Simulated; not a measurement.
Take AgCl in the rock salt structure (space group Fm-3m, No. 225) as the base.

```xyz
2
Lattice="0.0000 2.8057 2.8057 2.8057 0.0000 2.8057 2.8057 2.8057 0.0000" Properties=species:S:1:pos:R:3 pbc="T T T"
Ag     0.0000     0.0000     0.0000
Cl     2.8057     2.8057     2.8057
```

Cartesian axes are those of the cell as printed.

Computed with Kohn–Sham DFT with the PBE functional, run with PAW and 420 eV plane waves, no spin-orbit coupling.

For the base:

```
Quantity   Result
--------  -------
Band gap  0.92 eV
```

Modification: tensor shear ε_xy = +1.71 % (engineering shear γ = 0.0342), atoms relaxed at fixed cell.

Estimate the effect on the band gap and stress.

The band gap falls by 0.03 eV to 0.89 eV; the stress (xx, yy, zz, yz, xz, xy; compression positive) comes out as (0.00, 0.00, -0.01, 0.00, 0.00, -0.22) GPa.

The cells carry an imposed strain or load. Stability against distortions was not tested.
